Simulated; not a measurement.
Given:

```xyz
4
Lattice="4.1870 0.0000 0.0000 -2.0935 3.6260 0.0000 0.0000 0.0000 6.8978" Properties=species:S:1:pos:R:3 pbc="T T T"
Cu     2.0935     1.2087     6.0268
Cu     0.0000     2.4174     2.5779
I      2.0935     1.2087     3.4577
I      0.0000     2.4174     0.0088
```

No spin polarisation.

Hole doping at 5.0×10^21 cm⁻³ (0.524 per cell), with a uniform compensating background at fixed cell and a 300 K Fermi–Dirac width.

Level of theory: PBEsol, PAW, cutoff 420 eV, spin-orbit coupling left out. k-mesh 16×16×9 (Γ-centred); smearing 0.0259 eV (Fermi–Dirac).

**Question.** What is the computed Fermi level relative to the doped band's edge (positive inside the band; to 0.05 eV)?

**Answer.** +0.50 eV.

**Question.** Estimate the gap between the host's bands.

**Answer.** 1.51 eV.

**Question.** Predict the gap character.

**Answer.** Direct at Γ.

Carriers are added with a uniform compensating background; total energy and stress of such cells depend on the potential's zero and are not compared; many-body gap narrowing is missing at this level. Spin-orbit coupling, missing from the scalar runs, can matter with I. No phonon test of stability was made. All final runs are without spin polarisation. The cell was made from CuI in the wurtzite structure (space group P6_3mc, No. 186) by this change: holes 5.0×10^21 cm⁻³. This is not the structure that CuI has at room temperature and ambient pressure.
